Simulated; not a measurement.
Starting structure for a constructed model of the (111) surface of silicon, 2x2 Si adatom at T1 (bottom of the slab: 4 H on 4 bottom sites).

```
CELL_PARAMETERS angstrom
      7.73575     0.00000     0.00000
     -3.86787     6.69935     0.00000
      0.00000     0.00000    30.50000
ATOMIC_POSITIONS crystal
  Si 0.00000 0.00000 0.31797
  Si 0.50000 0.00000 0.31797
  Si 0.00000 0.50000 0.31797
  Si 0.50000 0.50000 0.31797
  Si 0.16667 0.33333 0.34386
  Si 0.66667 0.33333 0.34386
  Si 0.16667 0.83333 0.34386
  Si 0.66667 0.83333 0.34386
  Si 0.16667 0.33333 0.42151
  Si 0.66667 0.33333 0.42151
  Si 0.16667 0.83333 0.42151
  Si 0.66667 0.83333 0.42151
  Si 0.33333 0.16667 0.44740
  Si 0.83333 0.16667 0.44740
  Si 0.33333 0.66667 0.44740
  Si 0.83333 0.66667 0.44740
  Si 0.33333 0.16667 0.52506
  Si 0.83333 0.16667 0.52506
  Si 0.33333 0.66667 0.52506
  Si 0.83333 0.66667 0.52506
  Si 0.00000 0.00000 0.55094
  Si 0.50000 0.00000 0.55094
  Si 0.00000 0.50000 0.55094
  Si 0.50000 0.50000 0.55094
  Si 0.00000 0.00000 0.62860
  Si 0.50000 0.00000 0.62860
  Si 0.00000 0.50000 0.62860
  Si 0.50000 0.50000 0.62860
  Si 0.16667 0.33333 0.65449
  Si 0.66667 0.33333 0.65449
  Si 0.16667 0.83333 0.65449
  Si 0.66667 0.83333 0.65449
  H  0.00000 0.00000 0.26945
  H  0.50000 0.00000 0.26945
  H  0.00000 0.50000 0.26945
  H  0.50000 0.50000 0.26945
  Si 0.16667 0.33333 0.73055
```

Calculation: PBE (plane waves to 420 eV, PAW).

Model: 37-atom slab, 14.1 Å thick at the start with caps and adatoms, 4x4x1 mesh, Fermi-Dirac 0.025 eV, dipole correction, 8 atoms held, the rest relaxed; symmetry of the start imposed; no spin (no spin-polarised run to compare, though such a face may carry moments), no spin-orbit, no U. Held atoms (counted from 1): 1, 2, 3, 4, 5, 6, 7, 8.

Task: Which atoms move most when this structure relaxes, how far, and what energy is gained?

Result: the energy falls by 0.12 eV. In PBE it lies 0.65 eV a 1x1 cell over the lowest computed structure of the same composition (2x2 Si adatom at T4). Moves over a fifth of the largest (Å, atoms counted from 1):

```tsv
atom	Δx	Δy	Δz
Si37	0.00	0.00	-0.18
Si29	0.00	0.00	-0.15
Si30	0.00	-0.03	-0.06
Si31	0.03	0.01	-0.06
Si32	-0.03	0.01	-0.06
Si25	0.00	-0.05	0.00
Si27	-0.04	0.02	0.00
Si28	0.04	0.02	0.00
```

Path of the relaxation:

```tsv
step	E − E_final (eV)	largest force component (eV/Å)
1	0.117	0.522
2	0.008	0.150
3	0.000	0.034
4	0.000	0.016
```
